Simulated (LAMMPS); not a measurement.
Segregation of Au to boundaries in Ni (fcc) at 0 K.

All values are model results, not measurements: classical force field (static), pair style eam, the elements' _u3.eam files (universal-3 set of Foiles, Baskes and Daw), run in LAMMPS.

```json
[
 {"boundary": "Σ11 symmetric tilt [1-10] (332)", "strongest binding": "-0.69 eV", "binding sites": "53 %", "boundary energy": "1.03 J/m²"},
 {"boundary": "Σ17 symmetric tilt [001] (410)", "strongest binding": "-1.22 eV", "binding sites": "53 %", "boundary energy": "1.35 J/m²"},
 {"boundary": "Σ17 symmetric tilt [1-10] (223)", "strongest binding": "-0.19 eV", "binding sites": "20 %", "boundary energy": "0.908 J/m²"},
 {"boundary": "Σ21 symmetric tilt [111] (4-51)", "strongest binding": "-0.91 eV", "binding sites": "87 %", "boundary energy": "1.15 J/m²"},
 {"boundary": "Σ27 symmetric tilt [1-10] (552)", "strongest binding": "-0.61 eV", "binding sites": "80 %", "boundary energy": "1.23 J/m²"},
 {"boundary": "Σ3 symmetric tilt [1-10] (112)", "strongest binding": "-0.34 eV", "binding sites": "50 %", "boundary energy": "0.862 J/m²"},
 {"boundary": "Σ37 symmetric tilt [001] (610)", "strongest binding": "-1.27 eV", "binding sites": "73 %", "boundary energy": "1.24 J/m²"},
 {"boundary": "Σ39 symmetric tilt [111] (5-72)", "strongest binding": "-0.97 eV", "binding sites": "100 %", "boundary energy": "1.32 J/m²"},
 {"boundary": "Σ5 symmetric tilt [11-2] (5-12)", "strongest binding": "-0.71 eV", "binding sites": "67 %", "boundary energy": "1.06 J/m²"},
 {"boundary": "Σ51 symmetric tilt [1-10] (772)", "strongest binding": "-0.80 eV", "binding sites": "60 %", "boundary energy": "1.21 J/m²"},
 {"boundary": "Σ65 symmetric tilt [001] (810)", "strongest binding": "-1.29 eV", "binding sites": "53 %", "boundary energy": "1.12 J/m²"},
 {"boundary": "Σ7 symmetric tilt [11-2] (4-21)", "strongest binding": "-0.67 eV", "binding sites": "87 %", "boundary energy": "0.870 J/m²"},
 {"boundary": "Σ89 symmetric tilt [001] (850)", "strongest binding": "-1.01 eV", "binding sites": "77 %", "boundary energy": "1.25 J/m²"}
]
```
